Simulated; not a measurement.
A structure of monoclinic HfO2 with two Sc and one O vacancy, 48 sites off equilibrium:

```xyz
47
Lattice="10.3230 0.0000 0.0000 0.0000 10.4240 0.0000 -0.8983 0.0000 5.2765" Properties=species:S:1:pos:R:3 pbc="T T T"
Sc     0.7199     2.3981     3.6750
Hf     0.8027     7.5772     3.7303
Hf     5.8442     2.5099     3.7959
Hf     5.8751     7.5444     3.7807
Hf     3.4204     2.8341     1.5243
Hf     3.4667     8.0338     1.5511
Sc     8.7414     2.9133     1.4953
Hf     8.6203     8.0138     1.6040
Hf     2.9715     4.9729     4.2046
Hf     2.9462    10.2305     4.1391
Hf     8.2102     4.9684     4.1826
Hf     8.2740    10.1196     4.3181
Hf     1.2473     0.2714     1.1033
Hf     1.2358     5.4363     1.0788
Hf     6.3330     0.1458     0.8981
Hf     6.4024     5.3929     1.1244
O     -0.4274     0.8598     4.4803
O     -0.3777     6.0930     4.4578
O      4.6378     0.9613     4.4466
O      4.7227     6.0936     4.5045
O      4.7071     4.2488     0.7839
O      4.6687     9.4865     0.7539
O      9.8668     4.3486     0.7589
O      9.8481     9.4634     0.8387
O      4.1882     3.5178     3.4140
O      4.2371     8.7551     3.4219
O      9.3475     3.5111     3.4154
O      9.3748     8.6227     3.4883
O     -0.0249     1.6334     1.8251
O      0.0344     6.9249     1.8298
O      5.5294     1.6846     1.9297
O      5.2057     6.9295     1.8556
O      1.4714     3.8694     5.1864
O      1.4448     9.0649     5.1276
O      6.5879     3.9292     5.1505
O      6.5962     9.0176     5.1638
O      2.8642     1.2990     0.1742
O      2.8347     6.5440     0.1369
O      7.9542     1.2922    -0.0489
O      7.9479     6.5326     0.1980
O      2.3912     1.2738     2.7324
O      2.3819     6.4899     2.7786
O      7.5002     6.5470     2.8248
O      1.9150     3.9643     2.4845
O      1.8936     9.1584     2.4941
O      7.0379     3.9356     2.5406
O      7.1891     9.4969     2.5222
```

Computed with PBE (plane waves to 420 eV, PAW). Spin–orbit coupling is left out. Its k-point mesh 2×2×4, Fermi–Dirac width 0.01 eV.

What forces act on the atoms (eV/Å, in the order given), and what is the pressure?


| atom | Fx | Fy | Fz |
|---|---|---|---|
| Sc1 | -0.085 | -0.026 | 0.044 |
| Hf2 | 0.085 | 0.129 | 0.201 |
| Hf3 | -0.076 | 0.174 | 0.031 |
| Hf4 | -0.018 | 0.006 | 0.180 |
| Hf5 | -0.116 | -0.136 | -0.176 |
| Hf6 | -0.133 | -0.040 | -0.138 |
| Sc7 | 0.312 | 0.407 | -0.201 |
| Hf8 | -0.088 | -0.044 | -0.117 |
| Hf9 | -0.221 | 0.183 | -0.166 |
| Hf10 | -0.196 | -0.081 | -0.146 |
| Hf11 | -0.179 | 0.163 | -0.221 |
| Hf12 | 0.144 | -0.206 | 0.212 |
| Hf13 | 0.090 | -0.135 | 0.180 |
| Hf14 | 0.133 | -0.069 | 0.245 |
| Hf15 | -0.002 | -0.183 | 0.086 |
| Hf16 | 0.189 | 0.035 | 0.179 |
| O17 | -0.052 | 0.027 | -0.081 |
| O18 | -0.107 | -0.102 | -0.014 |
| O19 | -0.090 | 0.075 | -0.045 |
| O20 | -0.197 | -0.053 | -0.015 |
| O21 | 0.127 | 0.008 | 0.018 |
| O22 | 0.131 | 0.107 | -0.099 |
| O23 | -0.030 | -0.154 | 0.152 |
| O24 | 0.168 | 0.091 | -0.144 |
| O25 | 0.168 | -0.102 | 0.117 |
| O26 | 0.101 | -0.078 | -0.018 |
| O27 | 0.205 | -0.357 | -0.217 |
| O28 | 0.087 | 0.034 | -0.016 |
| O29 | -0.315 | 0.250 | 0.179 |
| O30 | -0.074 | 0.030 | -0.020 |
| O31 | 0.204 | 0.071 | 0.150 |
| O32 | -0.127 | 0.026 | 0.006 |
| O33 | -0.166 | -0.105 | -0.102 |
| O34 | -0.134 | -0.032 | 0.115 |
| O35 | -0.046 | -0.130 | 0.038 |
| O36 | -0.068 | -0.065 | 0.007 |
| O37 | 0.054 | 0.098 | -0.122 |
| O38 | 0.102 | -0.008 | -0.022 |
| O39 | 0.130 | 0.125 | -0.105 |
| O40 | 0.124 | 0.087 | -0.094 |
| O41 | 0.037 | 0.069 | -0.060 |
| O42 | 0.080 | -0.112 | -0.090 |
| O43 | 0.064 | -0.155 | -0.043 |
| O44 | -0.037 | 0.012 | 0.096 |
| O45 | -0.148 | 0.067 | 0.037 |
| O46 | -0.115 | -0.212 | 0.160 |
| O47 | 0.082 | 0.312 | 0.036 |

Pressure: 1.48 GPa.
